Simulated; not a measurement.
Given:

```xyz
8
Lattice="5.8779 -4.0614 0.0000 5.8779 4.0614 0.0000 -1.8266 0.0000 4.4243" Properties=species:S:1:pos:R:3 pbc="T T T"
Ba     8.4783     0.0000     2.9815
Ba     1.4509     0.0000     1.4427
P      5.1704     0.0000     4.3072
P      4.7588     0.0000     0.1171
P      4.3577     1.8179     1.2919
P      5.5715    -1.8179     3.1323
P      5.5715     1.8179     3.1323
P      4.3577    -1.8179     1.2919
```

No spin polarisation.

The values are results of DFT with r2SCAN, PAW potentials and a 500 eV plane-wave cutoff, scalar-relativistic without spin-orbit coupling, earlier PAW set, not measurements. Settings: 5×5×8 k-points, 0.05 eV Fermi–Dirac smearing.

### Question
Predict the stress and space group.

### Answer
- Stress (xx, yy, zz, yz, xz, xy; compression positive): (-1.43, -3.89, -1.31, 0.00, 0.28, 0.00) GPa
- Space group: C2/m (No. 12)

The cells carry an imposed strain or load. Whether these cells are dynamically stable was not tested. The cell was made from BaP3 (space group C2/m, No. 12; a cell from a computed database, its experimental status unchecked) by this change: uniaxial strain ε_yy = +5.45 %.
